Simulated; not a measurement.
The parent structure is SnO₂ in the rutile structure (space group P4_2/mnm, No. 136; a = 4.828 Å, c = 3.238 Å). Axes: x, y, z lie along a, b, c of the conventional cell.

Computed with PBE (PAW, no SOC).

One thing is altered: a pure shear with ε_xz = ε_zx = 0.0067, atoms relaxed at fixed cell.

Predict the stress tensor and what it implies for the stiffness.

Stress of the strained cell less that of the base (GPa, compression positive):
```
   0.02    0.00   -1.13
   0.00    0.02    0.00
  -1.13    0.00    0.00
```

Then −Δσ/γ with γ = 2ε = 0.0134 gives relaxed-ion elastic constants: C55 ≈ 85 GPa.

Stability against distortions was not tested.
